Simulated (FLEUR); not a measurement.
Band structure of a (001) slab of Hf (cut from a parent of space group no. 194; 4 atoms in the cell).

```
Hf
1.0
    3.24250     0.00000     0.00000
   -1.62125     2.80809     0.00000
    0.00000     0.00000    19.56760
Hf
4
Direct
  0.33333   0.66667   0.30663
  0.66667   0.33333   0.43554
  0.33333   0.66667   0.56446
  0.66667   0.33333   0.69337
```

Method: PBE, all-electron FLAPW (FLEUR, film geometry), scalar-relativistic valence in FLEUR.

Settings: Kmax = 3.8 1/bohr; GmaxXC = 15.2 1/bohr; xcFunctional = pbe; jspins = 1; l_soc = F; mode = hist; fermiSmearingEnergy = 0.00183747 Htr; mesh (inpgen div1-3) = 9 9 1; inpgen gamma flag = false; Gmax = 15.2 1/bohr; numbands = 0; maxIterBroyd = 15; imix = Anderson; alpha = 0.05.

The starting cell comes from a database of computed structures (which also holds hypothetical and non-ambient phases and stackings), without a prior relaxation at this level. The slab is cut from that crystal, and its faces are unrelaxed. Its lattice was rescaled in the plane by a random factor within 2.5 % of one. Spin-orbit coupling is off. Values depend on the basis (sphere radii, cutoffs, local orbitals), which need not be converged.

Levels in eV from the Fermi level, bands 48 to 55:
| point | 48 | 49 | 50 | 51 | 52 | 53 | 54 | 55 |
|---|---|---|---|---|---|---|---|---|
| Γ | -3.70 | -0.07 | 0.04 | 0.59 | 0.60 | 1.07 | 1.07 | 1.14 |
| M | -2.54 | -1.62 | -1.15 | -0.94 | 0.14 | 0.47 | 1.10 | 1.12 |
| K | -1.44 | -1.33 | -1.03 | -1.03 | -0.04 | -0.04 | 0.15 | 0.17 |
